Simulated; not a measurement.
PtS: stress against strain

PtS (P4_2/mmc, 18.318 Å³/atom and stress up to 0.01 GPa in the relaxed cell, c along z) under a strain ε along c (axis z), the other axes held. PBEsol in a plane-wave DFT program (PAW, default set), 420 eV, 10×10×6 Γ-centred mesh, Fermi-Dirac smearing 0.05 eV; ions are relaxed, or left where forces stay under 0.02 eV/Å, within the symmetry of each cell. Stress is positive for a compressed cell.

Here s stands for strain and y for stress zz.

| strain (%) | stress zz (GPa) |
|---|---|
| -3.00 | ? |
| -1.20 | 4.04 |
| -0.60 | 1.99 |
| 0.00 | 0.00 |
| 0.60 | -1.92 |
| 1.20 | -3.79 |

The 5 complete rows are fitted with a straight line, y against s. Means: s 0, y 0.064. About the means, the sum of products is -11.742 and the sum of squares of s is 3.6000; the slope is their ratio. Least squares gives y = 0.064 - 3.2617·s. Residuals (row less fit): 0.062, -0.031, -0.064, -0.027, 0.060; standard error 0.066 (degrees of freedom: 3). The slope gives the elastic constant C33 = 326 ± 4 GPa (± standard error of the fit, which holds the terms cut off).

Q: Estimate the missing y (s = -3.00); what did the run itself give?

A: y = 0.064 - 3.2617 × (-3.0) = 9.849 GPa. The calculation gives 10.55 GPa, 0.701 GPa above the prediction (4.9 % of the range of y in the table). The row lies outside the fitted rows, so this is an extrapolation. From the scatter of the fitted rows alone, a prediction at this place has a standard error of 0.128 GPa, so the miss is 5.5 times that.

A polynomial of degree 2 through the 10 other runs of the series gives 10.54 there, so most of the miss is curvature that the fit leaves out. The start is a measured cell from the literature; how it stands against other phases or cation orders wasn't checked. Spin-orbit coupling is left out, which can shift these values for the heavy elements here. Rows are the converged runs of the series near zero and its far end; series whose fitted rows scatter by over a few per cent of the range, as at a crossing or softening among them, aren't shown in this form, nor equations of state whose B0' disagrees with the runs' pressures. Most that stay on the fit to the last digits aren't either.
